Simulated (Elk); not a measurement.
Convergence series on ErTe (Fm-3m, 2 atoms in the cell)

```
ErTe
1.0
    0.00000     3.04182     3.04182
    3.04182     0.00000     3.04182
    3.04182     3.04182     0.00000
Er Te
1 1
Direct
  0.00000   0.00000   0.00000
  0.50000   0.50000   0.50000
```
Moments meant for the start (each program seeds them in its own way; μB, in the order of the atoms Er Te): 3.0 0.0.

Computed with PBEsol, all-electron FP-LAPW, Elk's shipped species files, LAPW+lo basis run with Elk 10.2.4.

The starting cell comes from a database of computed structures (which also holds hypothetical and non-ambient phases and stackings), without a prior relaxation at this level. With one magnetic atom in the cell only a parallel order is possible. With U or open f shells several self-consistent states can exist. The f electrons are in the valence without U or exact exchange, which can misplace them near the Fermi level. Spin-orbit terms, which matter for f shells, are left out. Values depend on the basis (sphere radii, cutoffs, local orbitals), which need not be converged.

Held fixed: xctype = 22; spinpol = true; rgkmax = 7.5; stype = 1; swidth = 0.00734986 Ha; ngridk = 5 5 5; reducebf = 0.8; nxoapwlo = 1; nempty = 10 per atom; maxscl = 100; bfcmt = [[0.0, 0.0, -1.5], [0.0, 0.0, 0.0]].

ΔE is the total energy (no entropy term) per atom less that of the last row (16 1/bohr).

The series runs over gmaxvr = 3.9 1/bohr; 4.8 1/bohr; 5.6 1/bohr; 6.2 1/bohr; 6.8 1/bohr; 7.9 1/bohr; 8.8 1/bohr; 9.6 1/bohr; 11.1 1/bohr; 16 1/bohr. Elk raises a gmaxvr below twice the plane-wave cutoff gkmax to that value, so the two smallest settings amount to the same calculation.

### Question
From which setting on does the energy stay within 5 meV/atom of the last one?

### Answer
From gmaxvr = 6.2 1/bohr on; the one before it is off by 6.1 meV/atom.

```csv
gmaxvr,ΔE (meV/atom),size of the net moment (μB/atom),iterations
3.9 1/bohr,-13.0,1.08,33
4.8 1/bohr,-13.0,1.08,33
5.6 1/bohr,-6.1,1.08,40
6.2 1/bohr,-4.2,1.08,49
6.8 1/bohr,-0.47,1.08,40
7.9 1/bohr,3.2,1.08,55
8.8 1/bohr,-1.66,1.08,45
9.6 1/bohr,-1.39,1.08,36
11.1 1/bohr,-2.1,1.08,38
16 1/bohr,0.00,1.08,34
```
